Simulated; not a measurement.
# FeRh: thickness series

The reference is FeRh in the CsCl type structure (space group Pm-3m, No. 221; ferromagnetic).

```
CELL_PARAMETERS angstrom
      2.96548     0.00000     0.00000
      0.00000     2.96548     0.00000
      0.00000     0.00000     2.96548
ATOMIC_POSITIONS crystal
  Fe 0.00000 0.00000 0.00000
  Rh 0.50000 0.50000 0.50000
```

Cartesian axes are those of the cell as printed.

Free-standing slabs (2 atom(s) a layer) normal to [110] with 15 Å of vacuum; in-plane cell held at bulk.

Method: plane-wave PAW DFT at the PBEsol level (unnamed code 420 eV), no spin-orbit coupling.

Notes on the quantities. excess energy per area of both faces: slab less bulk energy over the cell's area: twice a surface energy; uncertain by up to 0.2 J/m²; layer's space group: with vacuum.

```json
[
 {"variant": "base", "excess energy per area of both faces": "–", "layer's space group": "–", "largest site moment": "3.16 μB"},
 {"variant": "1 layer", "excess energy per area of both faces": "–", "layer's space group": "Pmmm (No. 47)", "largest site moment": "3.28 μB"},
 {"variant": "2 layers", "excess energy per area of both faces": "4.43 J/m²", "layer's space group": "Pmma (No. 51)", "largest site moment": "3.20 μB"},
 {"variant": "3 layers", "excess energy per area of both faces": "4.5 J/m²", "layer's space group": "Pmmm (No. 47)", "largest site moment": "3.21 μB"},
 {"variant": "5 layers", "excess energy per area of both faces": "4.5 J/m²", "layer's space group": "Pmmm (No. 47)", "largest site moment": "3.21 μB"},
 {"variant": "6 layers", "excess energy per area of both faces": "4.5 J/m²", "layer's space group": "Pmma (No. 51)", "largest site moment": "3.21 μB"},
 {"variant": "7 layers", "excess energy per area of both faces": "4.5 J/m²", "layer's space group": "Pmmm (No. 47)", "largest site moment": "3.21 μB"}
]
```

Other magnetic orders, which the real material may have, were not ruled out. The excess energy carries the mismatch between the slab's and the bulk's meshes. No phonon test of stability was made.
